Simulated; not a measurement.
Base system: GaP in the zinc blende structure (space group F-43m, No. 216; a = 5.4514 Å).

Levels (PAW): r2SCAN (500 eV, spin-orbit coupling left out); HSE06 (420 eV, scalar-relativistic without spin-orbit coupling).

Its gap is 1.85 eV with r2SCAN and 2.26 eV with HSE06.

The change: In replaces 50.0 % of the Ga, ordered in a cell of 4 atoms (starting symmetry P-4m2) and fully relaxed.

With r2SCAN the gap becomes 1.36 eV.

**Question.** If the HSE06 correction stayed the same, what would the HSE06 gap be, and what does the HSE06 run give?

**Answer.** A rigid correction of +0.41 eV gives 1.77 eV. The HSE06 run gives 1.76 eV, so the two effects roughly add.

Single points use the geometry relaxed with r2SCAN. HSE06 was sampled on its mesh, a few special points and the semilocal edge points, so its gap is an upper bound. These are small ordered cells, not random alloys; other orderings at the same x differ. Stability against distortions was not tested.
